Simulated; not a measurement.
By hand: energy of one form of BeC2 over another

We look at the energy of one form of BeC2 over another. The value is E(A) − E(B), in meV per atom.

A: BeC2 (P4₂/mnm), 6 atoms in the cell; this is a structure built by hand that this text hasn't matched to a measured one.
```
BeC2
1.0
    3.35067     0.00000     0.00000
    0.00000     3.35067     0.00000
    0.00000     0.00000     4.95806
Be C
2 4
Direct
  0.50000   0.50000   0.00000
  0.00000   0.00000   0.50000
  0.86769   0.86769   0.00000
  0.13231   0.13231   0.00000
  0.63231   0.36769   0.50000
  0.36769   0.63231   0.50000
```

B: BeC2 (I4/mmm), 3 atoms in the cell; this is a structure built by hand that this text hasn't matched to a measured one.
```xyz
3
Lattice="3.6828 0.0000 0.0000 0.0000 3.6828 0.0000 -1.8414 -1.8414 2.3187" Properties=species:S:1:pos:R:3 pbc="T T T"
Be     0.0000     0.0000     0.0000
C      0.0000     0.0000     1.6951
C      1.8414     1.8414     0.6236
```

Method: PAW, neutral cells at 0 K with nuclei at rest, on structures from PBE+D3(BJ). The program runs with its default PAW set. Other levels take these structures. The lattices are those relaxed with PBE+D3(BJ), so at other levels the solids can be strained, which adds to the spread.

Total energies of the cells in eV, at zero smearing width. They compare only within one column; the weights balance every element.

```
cell               atoms  weight   PBE+D3(BJ)         RPBE
-----------------  -----  ------  -----------  -----------
A: BeC2 (P4₂/mnm)      6      +1  -1185.47896  -1191.36211
B: BeC2 (I4/mmm)       3      −2   -592.73641   -595.76053
```

PBE+D3(BJ): (-1185.47896) − 2 × (-592.73641) = -0.006 eV; dividing by 6 atoms gives -1 meV/atom.

RPBE: (-1191.36211) − 2 × (-595.76053) = 0.159 eV; dividing by 6 atoms gives 26 meV/atom.
